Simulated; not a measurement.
Consider MgO in the rock salt structure (space group Fm-3m, No. 225; a = 4.2537 Å).

The other end (x = 1) is CaO in the rock salt structure (space group Fm-3m, No. 225): 14.09 Å³/atom, gap 3.66 eV.

The values are results of PBE, no spin-orbit coupling, not measurements.

Base values:

- Volume per atom: 9.62 Å³
- Band gap: 4.46 eV

Modification: Ca replaces 50.0 % of the Mg, ordered in a cell of 8 atoms (starting symmetry I4_1/amd) and fully relaxed.

Starting cell:

```xyz
8
Lattice="0.0000 -4.5605 0.0000 0.0000 0.0000 -4.5605 4.5605 2.2803 2.2803" Properties=species:S:1:pos:R:3 pbc="T T T"
O      0.0000     0.0000     0.0000
O      0.0000    -2.2803    -2.2803
O      2.2803    -2.2803     0.0000
O      2.2803     0.0000    -2.2803
Ca     2.2803    -2.2803    -2.2803
Mg     2.2803     0.0000     0.0000
Mg     0.0000    -2.2803     0.0000
Ca     0.0000     0.0000    -2.2803
```

Problem. What happens to the volume per atom, mixing energy and band gap?

Solution. The volume per atom grows by 2.38 Å³ to 12.00 Å³; the mixing energy amounts to +97 meV/atom; the band gap falls by 0.49 eV, from 4.46 eV to 3.97 eV.

Each cell is one ordered arrangement of few atoms, which overstates ordering effects compared with a random alloy. Whether these cells are dynamically stable was not tested.
